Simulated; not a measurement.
Levels about the gap of amorphous Si18O47B4P2 (71 atoms in a cell of 1051 Å³, 2.15 g/cm³; zone centre alone, so wide bands show as single levels with stretches between that a denser mesh fills), at the geometry that PBE relaxed, where it gives 0.3 GPa on a denser mesh. The participation number counts the atoms over which a state spreads; weights are charges in smoothed Voronoi cells. The levels come from a single point, so bond lengths are those of that geometry. Method of the levels: r2SCAN, scalar-relativistic without spin-orbit coupling. Sampling: the zone centre alone; Fermi-Dirac width 0.01 eV; collinear spin, started from moments on atoms (the moments died out, so every level comes in both spins at the same energy; the first and last rows of the table lack their partners only because the list is cut there). At PBE the levels at the filled edge of the gap are localised (band-tail or defect states), and the nearest spread-out levels lie 5.5 eV apart at the zone centre.

A CHGNet melt-quench gave the starting glass, which DFT then relaxed. O atoms were pushed apart under 1.9 Å during the dynamics, to hinder bonds among them. The hot cell started wider than the set density and was brought back towards it in steps. It is the lowest in DFT energy of 2 quenches. It is a model cell: composition and starting density were chosen by hand, and all elements were melted together. No dispersion term was used. Its density started from a set value of 2.15 and ended at 2.15 g/cm³. Cooling (nominally 320 K/ps over its main leg) ran many orders faster than in experiment, which tends to leave more defects and strain. A cell of this size samples the disorder only roughly. The volume was held where the preparation left it, at a PBE pressure of 0.3 GPa. Stress components on the final sampling reach 2.5 GPa.

| E - E(highest filled), eV | filling | spin | participation number | largest on | weight O | weight Si | weight B | weight P |
|---|---|---|---|---|---|---|---|---|
| -0.38 | filled | up | 2.2 | O, 1 neighbours | 0.94 | 0.01 | 0.00 | 0.05 |
| -0.25 | filled | dn | 2.5 | O, 1 neighbours | 0.94 | 0.01 | 0.00 | 0.05 |
| -0.25 | filled | up | 2.5 | O, 1 neighbours | 0.94 | 0.01 | 0.00 | 0.05 |
| -0.06 | filled | dn | 1.9 | O, 1 neighbours | 0.93 | 0.01 | 0.00 | 0.06 |
| -0.06 | filled | up | 1.9 | O, 1 neighbours | 0.93 | 0.01 | 0.00 | 0.06 |
| 0.00 | filled | dn | 2.0 | O, 1 neighbours | 0.93 | 0.01 | 0.01 | 0.05 |
| 0.00 | filled | up | 2.0 | O, 1 neighbours | 0.93 | 0.01 | 0.01 | 0.05 |
| 5.44 | empty | dn | 61.2 | O, 2 neighbours | 0.72 | 0.23 | 0.03 | 0.02 |
| 5.44 | empty | up | 61.2 | O, 2 neighbours | 0.72 | 0.23 | 0.03 | 0.02 |
| 6.99 | empty | dn | 32.7 | Si, 4 neighbours | 0.61 | 0.35 | 0.03 | 0.01 |
| 6.99 | empty | up | 32.7 | Si, 4 neighbours | 0.61 | 0.35 | 0.03 | 0.01 |
| 7.10 | empty | up | 35.3 | B, 3 neighbours | 0.60 | 0.22 | 0.12 | 0.07 |
| 7.10 | empty | dn | 35.3 | B, 3 neighbours | 0.60 | 0.22 | 0.12 | 0.07 |
| 7.18 | empty | dn | 10.6 | B, 3 neighbours | 0.50 | 0.15 | 0.32 | 0.02 |

Most localised among these is the filled level at -0.06 eV, on a O atom, which has 1 neighbours (P 1.46 Å).
